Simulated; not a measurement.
Input of the mobility step, LDA, finite-displacement electron-phonon coupling, linearised Boltzmann equation, Si (Fd-3m). Condition of this run: hydrostatic pressure 2 GPa (the target of the relaxation).

Input:
```
crystal:
  lattice:
    - [0.0, 2.6832691106, 2.6832691106]
    - [2.6832691106, 0.0, 2.6832691106]
    - [2.6832691106, 2.6832691106, 0.0]
  atoms:
    - { symbol: Si, position: [0.0, 0.0, 0.0] }
    - { symbol: Si, position: [0.25, 0.25, 0.25] }
kpoints:
  mp_grid: { grid: [8, 8, 8] }
hamiltonian:
  xc: lda
  pseudopotentials: { kind: paw }
scf:
  occupations: { method: fixed }
phonons:
  supercell: [4, 4, 4]
  carrier_mobility: { temperatures: [150, 200, 250, 300, 350, 400, 500, 600] }
```

An excerpt of its output:

```
--- Carrier mobility (electrons): potentials and phonons of a 4×4×4 supercell ---
  scattering by the run's harmonic phonons alone; scattering by impurities, by other carriers and their screening is left out, and so is spin–orbit coupling
  band edge at 6.8383 eV
  valley at (0.0000 0.4200 0.4200), 6 points alike, 0.00 meV above the edge
  a displaced site's charge and quadrupole, each over the dielectric constant: up to 0.000 e and 0.519 e·Å; the charges' sum missed by 0.099 e
  the run chose the mesh 100×100×100 (1.5 steps from a valley's bottom to the thermal energy of 150 K, as the couplings on a denser one leave too little of the memory); type phonons.carrier_mobility.mesh for another
  mobility, cm²/(V·s), of a tensor a third of its trace; what the velocities' spread within the cells of the mesh adds; mean energy transported, in kT; Lorenz number, in (k/e)²:
           mesh  steps/k_T     T (K)         cm⁻³     solution         MRTA        SERTA  in cells    energy    Lorenz
    100×100×100       1.45    150.00          few     7.3538e3     7.3255e3     7.0768e3    8.12 %     1.809     1.388
    100×100×100       1.67    200.00          few     3.9639e3     3.9524e3     3.8323e3    6.20 %     1.735     1.257
    100×100×100       1.87    250.00          few     2.3973e3     2.3920e3     2.3276e3    5.10 %     1.683     1.229
    100×100×100       2.05    300.00          few     1.5796e3     1.5769e3     1.5390e3    4.37 %     1.647     1.244
    100×100×100       2.21    350.00          few     1.1090e3     1.1074e3     1.0834e3    3.86 %     1.624     1.276
    100×100×100       2.36    400.00          few     8.1636e2     8.1539e2     7.9935e2    3.48 %     1.609     1.315
    100×100×100       2.64    500.00          few     4.9006e2     4.8963e2     4.8153e2    2.94 %     1.596     1.400
    100×100×100       2.89    600.00          few     3.2375e2     3.2351e2     3.1897e2    2.57 %     1.597     1.487
       50×50×50       0.72    150.00          few     7.8139e3     7.7835e3     7.7264e3   31.46 %     1.742     1.387
       50×50×50       0.84    200.00          few     4.0922e3     4.0800e3     4.0440e3   24.54 %     1.700     1.261
       50×50×50       0.93    250.00          few     2.4442e3     2.4386e3     2.4168e3   20.38 %     1.662     1.235
       50×50×50       1.02    300.00          few     1.6010e3     1.5981e3     1.5842e3   17.58 %     1.635     1.251
       50×50×50       1.11    350.00          few     1.1206e3     1.1190e3     1.1097e3   15.57 %     1.616     1.282
       50×50×50       1.18    400.00          few     8.2362e2     8.2260e2     8.1611e2   14.04 %     1.604     1.319
       50×50×50       1.32    500.00          few     4.9363e2     4.9316e2     4.8972e2   11.87 %     1.594     1.403
       50×50×50       1.45    600.00          few     3.2592e2     3.2567e2     3.2371e2   10.38 %     1.596     1.488
  SERTA leaves out what is scattered into a state
  not converged in the mesh: from the mesh of half the divisions the mobility moves by up to 6.26 %; 8.1 % of it stand in the velocities' spread within the cells; MRTA moves by up to 6.25 %
  the changes of the potential over all sites missed a rigid shift's by 0.01 % (the site terms' by 0.32 %)
  the long waves of the potentials, up to 0.507 1/Å, are read off 3 elongated supercells
  the phonons are corrected at the wavevectors of the elongated supercells: the repeat alone misses a frequency there by up to 9.08 %, and what leaves one of them out by up to 6.13 %
```

Scattering by harmonic phonons alone: no impurities, screening or carrier-carrier scattering, bands fixed at 0 K. From a coarser fine mesh the values given move by up to 6 %. The mesh was bound by memory.
